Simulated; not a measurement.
Cell of hcp Ti (0 0 1) on zinc-blende GaAs (1 1 1) (film strained to the substrate, started from cuts of the bulks and a machine-learned relaxation), relaxed at this level with a, b, gamma of the cell held. The strained Ti film has become disordered and no longer has flat hcp layers:

```
Ga4Ti7As4
1.0
    8.12822    -0.00060    -0.08699
    4.06705     7.03604     0.06109
    4.34714     2.61743    20.97922
As Ga Ti
16 16 28
Direct
  0.88072   0.66859   0.01489
  0.29840   0.83842   0.01202
  0.81592   0.23576   0.01386
  0.38832   0.21512   0.03519
  0.46516   0.36078   0.17658
  0.96783   0.33075   0.17921
  0.47491   0.83740   0.17757
  0.96089   0.84078   0.17602
  0.08818   0.93338   0.34011
  0.58526   0.94620   0.33540
  0.09011   0.43752   0.33445
  0.58432   0.45106   0.33478
  0.70669   0.54656   0.50147
  0.21373   0.49770   0.52055
  0.69610   0.06610   0.49044
  0.22606   0.98902   0.51596
  0.80873   0.18997   0.13466
  0.31676   0.18865   0.14944
  0.82050   0.67734   0.13466
  0.30109   0.71641   0.13300
  0.42850   0.79757   0.29525
  0.93134   0.79313   0.29616
  0.43523   0.29691   0.29501
  0.93283   0.28180   0.29827
  0.07809   0.35753   0.45142
  0.54466   0.41337   0.45031
  0.06571   0.85515   0.46337
  0.54612   0.89604   0.45498
  0.83870   0.01972   0.59172
  0.14296   0.08821   0.67424
  0.56175   0.63459   0.63101
  0.86843   0.66929   0.58876
  0.18475   0.41159   0.64664
  0.97267   0.29968   0.57216
  0.75083   0.16412   0.69654
  0.53003   0.36727   0.58333
  0.76278   0.80065   0.69523
  0.46907   0.02321   0.60006
  0.18481   0.78414   0.62794
  0.84527   0.41817   0.70938
  0.41387   0.80265   0.74185
  0.39967   0.47863   0.73018
  0.05127   0.48276   0.77437
  0.42803   0.12418   0.73107
  0.07850   0.09187   0.79833
  0.03539   0.82446   0.75576
  0.93856   0.31414   0.88576
  0.62740   0.47070   0.82403
  0.73223   0.08161   0.83706
  0.32974   0.29630   0.85788
  0.67180   0.79153   0.82160
  0.32481   0.94931   0.88765
  0.25744   0.68850   0.85273
  0.63156   0.58876   0.95353
  0.24266   0.57624   0.98335
  0.58134   0.28196   0.94009
  0.13213   0.24544   0.97967
  0.58049   0.94424   0.95464
  0.97818   0.94669   0.94389
  0.95737   0.64158   0.89345
```

Level of theory: PBE (plane waves to 420 eV, PAW). Spin–orbit coupling is left out; the runs are not spin-polarised. Its k-point mesh 4×4×1, Fermi–Dirac width 0.05 eV.

Problem. Give the plane-averaged electrostatic potential energy of an electron along the normal (the smooth PAW potential), about its mean over the cell.

Solution. (z (Å), V (eV)): (0.000, -1.39); (0.140, -0.28); (0.420, 1.61); (0.560, 2.18); (0.699, 2.53); (0.839, 2.91); (1.119, 4.33); (1.259, 5.12); (1.399, 5.67); (1.539, 6.01); (1.819, 5.87); (1.958, 5.22); (2.098, 4.27); (2.238, 3.20); (2.518, 1.15); (2.658, 0.22); (2.798, -0.81); (2.938, -1.85); (3.217, -2.51); (3.357, -1.83); (3.497, -0.73); (3.637, 0.44); (3.917, 1.79); (4.057, 2.02); (4.197, 2.28); (4.337, 2.85); (4.616, 4.97); (4.756, 5.80); (4.896, 6.16); (5.036, 6.14); (5.316, 5.07); (5.456, 3.97); (5.596, 2.77); (5.735, 1.67); (6.015, -0.22); (6.155, -1.23); (6.295, -2.19); (6.435, -2.71); (6.715, -1.76); (6.855, -0.59); (6.994, 0.63); (7.134, 1.54); (7.414, 2.13); (7.554, 2.40); (7.694, 3.02); (7.834, 4.03); (8.114, 5.85); (8.253, 6.13); (8.393, 6.06); (8.533, 5.64); (8.813, 3.83); (8.953, 2.75); (9.093, 1.78); (9.233, 0.96); (9.512, -0.38); (9.652, -0.87); (9.792, -1.13); (9.932, -1.14); (10.212, -0.33); (10.352, 0.46); (10.492, 1.22); (10.632, 1.76); (10.911, 2.08); (11.051, 1.98); (11.191, 1.73); (11.331, 1.34); (11.611, 0.14); (11.751, -0.55); (11.891, -1.26); (12.030, -1.98); (12.310, -3.10); (12.450, -3.47); (12.590, -3.62); (12.730, -3.50); (13.010, -2.55); (13.150, -1.86); (13.289, -1.22); (13.429, -0.77); (13.709, -0.39); (13.849, -0.44); (13.989, -0.61); (14.129, -0.91); (14.409, -1.88); (14.548, -2.55); (14.688, -3.29); (14.828, -3.92); (15.108, -4.53); (15.248, -4.48); (15.388, -4.21); (15.528, -3.81); (15.807, -2.81); (15.947, -2.23); (16.087, -1.63); (16.227, -1.08); (16.507, -0.71); (16.647, -0.91); (16.787, -1.26); (16.927, -1.70); (17.206, -2.73); (17.346, -3.21); (17.486, -3.52); (17.626, -3.66); (17.906, -3.77); (18.046, -3.68); (18.186, -3.43); (18.325, -3.05); (18.605, -1.98); (18.745, -1.44); (18.885, -1.09); (19.025, -1.04); (19.305, -1.53); (19.445, -1.87); (19.584, -2.29); (19.724, -2.86); (20.004, -4.05); (20.144, -4.37); (20.284, -4.48); (20.424, -4.44); (20.704, -3.45); (20.843, -2.49)
